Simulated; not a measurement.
Starting structure for Cu on the 1x1 (0001) surface of hcp Ru, one in a 2x2 cell, started at the site 'hollow Ru-Ru-Ru'.

```
CELL_PARAMETERS angstrom
      5.44280     0.00000     0.00000
     -2.72140     4.71360     0.00000
      0.00000     0.00000    25.50000
ATOMIC_POSITIONS crystal
  Ru 0.33333 0.16667 0.37633
  Ru 0.33333 0.66667 0.37633
  Ru 0.83333 0.16667 0.37633
  Ru 0.83333 0.66667 0.37633
  Ru 0.16667 0.33333 0.45766
  Ru 0.16667 0.83333 0.45766
  Ru 0.66667 0.33333 0.45766
  Ru 0.66667 0.83333 0.45766
  Ru 0.33333 0.16667 0.54234
  Ru 0.33333 0.66667 0.54234
  Ru 0.83333 0.16667 0.54234
  Ru 0.83333 0.66667 0.54234
  Ru 0.16667 0.33333 0.62367
  Ru 0.16667 0.83333 0.62367
  Ru 0.66667 0.33333 0.62367
  Ru 0.66667 0.83333 0.62367
  Cu 0.00000 0.00000 0.71700
```

These are PBE (plane waves to 420 eV, PAW) values and carry that method's errors.

Model: 17-atom slab, 6.3 Å thick at the start under the adsorbate (thin: gaps and levels are the slab's own), 6x6x1 mesh, Fermi-Dirac 0.1 eV, dipole correction, 8 atoms held, the rest relaxed; symmetry of the start imposed; no spin, no spin-orbit, no U, no dispersion correction. Held atoms (counted from 1): 1, 2, 3, 4, 5, 6, 7, 8.

Question: Which atoms move most when this structure relaxes, how far, and what energy is gained?

Answer: the energy falls by 0.39 eV. At the end it is bonded to 3 Ru. In PBE this state lies 0.03 eV over the lowest of the starts that converged ('hollow Ru-Ru-Ru over Ru at depth 2.1 Å'). Moves over a fifth of the largest (Å, atoms counted from 1):

| atom | Δx | Δy | Δz |
|---|---|---|---|
| Cu17 | 0.00 | 0.00 | -0.41 |

Path of the relaxation:

```tsv
step	E − E_final (eV)	largest force component (eV/Å)
1	0.395	1.658
2	0.105	0.998
3	0.030	0.561
4	0.003	0.187
5	0.000	0.025
6	0.000	0.024
```
